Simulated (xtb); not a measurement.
xtb 6.7.1, GFN1-xTB: V(O)(NMe2)(Me)2 (C[N](C)[V]([CH3])([CH3])=[O]), 19 atoms. The geometry is a generated start, not checked to be a minimum at this level.

```
Quantity                                                                                                       Result
------------------------  -------------------------------------------------------------------------------------------
method                                                                                                       GFN1-xTB
--acc                                                                                                     1 (default)
--etemp (K)                                                                                             300 (default)
detailed input (--input)  none: ANC optimiser, Lindh (1995) Hessian, microcycle=20, maxdispl=1.0, hlow=0.01 (default)
basis functions                                                                                                    58
valence electrons                                                                                                  44
```

```xyz
19

V     -0.0002     0.3537    -0.7883
O      1.1006     0.6810    -1.7835
N      0.6454    -0.2263     0.7079
C      1.9478    -0.7579     0.9834
C     -0.1149     0.0422     1.8942
H      2.5235    -0.0790     1.6321
H      1.8739    -1.7301     1.4901
H      2.4727    -0.8862     0.0347
H     -0.2772    -0.8830     2.4670
H      0.4072     0.7545     2.5529
H     -1.0942     0.4617     1.6383
C     -0.7748    -1.3246    -1.6169
H     -1.7489    -1.0136    -2.0208
H     -0.9380    -2.1144    -0.8774
H     -0.1832    -1.7356    -2.4363
C     -1.2607     1.8974    -0.9510
H     -0.8999     2.8080    -0.4590
H     -2.2076     1.6014    -0.4726
H     -1.4717     2.1507    -1.9949
```

Charge 0 and multiplicity 1 are set for this test and not shown to be the ground state.

The structure is relaxed from this start with --opt LEVEL for the levels crude, sloppy, loose, lax, normal, tight, vtight, extreme, once each. Up to the end of the extreme run atoms move by at most 0.96 Å along an axis.

Problem. What is the loosest level that ends within 1 meV of the extreme run, and how many cycles does it take?

Solution. normal: 41 cycles against 61, ending 0.35 meV above.

| level | cycles | energy above the extreme run (meV) | gradient norm (eV/Å) |
|---|---|---|---|
| crude | 5 | 42 | 0.26 |
| sloppy | 8 | 33 | 0.14 |
| loose | 19 | 8.2 | 0.18 |
| lax | 22 | 5.8 | 0.053 |
| normal | 41 | 0.35 | 0.025 |
| tight | 44 | 0.24 | 0.0084 |
| vtight | 57 | under 0.01 | 0.0074 |
| extreme | 61 | — | 0.0024 |
